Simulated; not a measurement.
The reference is CdI2 in the CdI2 type structure (space group P-3m1, No. 164; layered, stacked along the Cartesian z axis).

```yaml
crystal:
  lattice:
    - [4.24216, 0.00000, 0.00000]
    - [-2.12108, 3.67382, 0.00000]
    - [0.00000, 0.00000, 6.82248]
  atoms:
    - { symbol: Cd, position: [0.00000, 0.00000, 0.00000] }
    - { symbol: I, position: [0.33333, 0.66667, 0.25360] }
    - { symbol: I, position: [0.66667, 0.33333, 0.74640] }
```

Cartesian axes are those of the cell as printed.

Method: PBE-D3(BJ) (PAW; 420 eV plane waves; no SOC).

Modification: the cell is compressed by 3.00 % along x with no lateral relaxation, atoms relaxed at fixed cell.

Q: Predict the stress tensor and what it implies for the stiffness.

A: Stress of the strained cell less that of the base (GPa, compression positive):
```
   1.44    0.00    0.00
   0.00    0.48   -0.07
   0.00   -0.07    0.30
```

Then −Δσ_ii/ε with ε = -0.0300 gives secant stiffness values (nonlinear terms included at this strain): C11 ≈ 48 GPa, C12 ≈ 16 GPa and C13 ≈ 10 GPa.

As a check, the harmonic strain energy −½ V₀ Δσ:ε is 4.8 meV/atom; the computed energy rise is 4.6 meV/atom.

Stability against distortions was not tested.
